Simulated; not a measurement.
# A computed series for MgSe: response to strain

Base system: MgSe in the rock salt structure (space group Fm-3m, No. 225; a = 5.508 Å). Axes: x, y, z lie along the cube axes.

Strains are applied to the cell and any free atomic positions relax; under biaxial strain the out-of-plane vector relaxes too.

Calculations: PBE/PAW, spin-orbit coupling left out.

Notes on the quantities. pressure: mean of the normal stresses, compression positive; energy relative to the base: free energy F.

| change | smallest direct gap | pressure | out-of-plane strain | energy relative to the base |
|---|---|---|---|---|
| base | 2.40 eV | 0.1 kbar | – | 0 meV/atom |
| biaxial strain −2.50 %, plane normal [111], relaxed out of plane | 2.48 eV | 24.1 kbar | +1.40 % | +11 meV/atom |
| biaxial strain −2.08 %, plane normal [111], relaxed out of plane | 2.47 eV | 19.8 kbar | +1.17 % | +7.8 meV/atom |
| biaxial strain −1.67 %, plane normal [111], relaxed out of plane | 2.46 eV | 15.6 kbar | +0.94 % | +5.0 meV/atom |
| biaxial strain −0.83 %, plane normal [111], relaxed out of plane | 2.44 eV | 7.5 kbar | +0.47 % | +1.2 meV/atom |
| biaxial strain −0.42 %, plane normal [111], relaxed out of plane | 2.42 eV | 3.8 kbar | +0.24 % | +0.3 meV/atom |
| biaxial strain +0.42 %, plane normal [111], relaxed out of plane | 2.32 eV | -3.6 kbar | -0.23 % | +0.3 meV/atom |
| biaxial strain +0.83 %, plane normal [111], relaxed out of plane | 2.25 eV | -7.0 kbar | -0.45 % | +1.1 meV/atom |
| biaxial strain +1.25 %, plane normal [111], relaxed out of plane | 2.17 eV | -10.4 kbar | -0.68 % | +2.6 meV/atom |
| biaxial strain +2.08 %, plane normal [111], relaxed out of plane | 2.01 eV | -16.8 kbar | -1.14 % | +7.1 meV/atom |

No phonon test of stability was made.
